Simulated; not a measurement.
HfVGe (space group I4/mmm, No. 139; a cell from a computed database, its experimental status unchecked)

```
CELL_PARAMETERS angstrom
     -1.83872     1.83872     7.13783
      1.83872    -1.83872     7.13783
      1.83872     1.83872    -7.13783
ATOMIC_POSITIONS crystal
  Hf 0.67713 0.67713 0.00000
  Hf 0.32287 0.32287 0.00000
  V  0.50000 0.00000 0.50000
  V  0.00000 0.50000 0.50000
  Ge 0.12783 0.12783 0.00000
  Ge 0.87217 0.87217 0.00000
```

Method: PBEsol/PAW, spin-orbit coupling left out. Γ-centred 15×15×15 mesh, Fermi–Dirac width 0.05 eV.

| Item | Result |
|---|---|
| Volume per atom | 16.09 Å³ |
| Density | 10.39 g/cm³ |
| Band gap | zero |
| Total energy | -7579.603 eV/atom (σ→0; compares only within this code and set-up) |

Stability against distortions was not tested. Seeded moments were not kept for the base. All final runs are without spin polarisation.
